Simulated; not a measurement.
**Pressure series in Mo2N**

Start from Mo2N in the anti-anatase structure (space group I4_1/amd, No. 141; a = 4.254 Å, c = 8.028 Å).

Cell and atoms are relaxed at each pressure.

All numbers come from Kohn–Sham DFT with the PBE functional, run with PAW and 420 eV plane waves, scalar-relativistic without spin-orbit coupling, earlier PAW set.

Notes on the quantities. enthalpy: H = E + PV relative to the base's energy.

```csv
change,enthalpy,lattice parameter a
base,–,4.254 Å
pressure −2 GPa,-0.15 eV/atom,4.262 Å
pressure −1 GPa,-0.08 eV/atom,4.258 Å
pressure 3 GPa,+0.23 eV/atom,4.242 Å
pressure 7 GPa,+0.52 eV/atom,4.227 Å
pressure 15 GPa,+1.11 eV/atom,4.201 Å
pressure 30 GPa,+2.17 eV/atom,4.156 Å
pressure 50 GPa,+3.52 eV/atom,4.105 Å
pressure 75 GPa,+5.15 eV/atom,4.050 Å
pressure 100 GPa,+6.70 eV/atom,4.004 Å
```

Load acts through the strain it causes; cell and atoms are relaxed under it. No phonon test of stability was made. Competing high-pressure phases were not computed. The final runs are not spin-polarised.
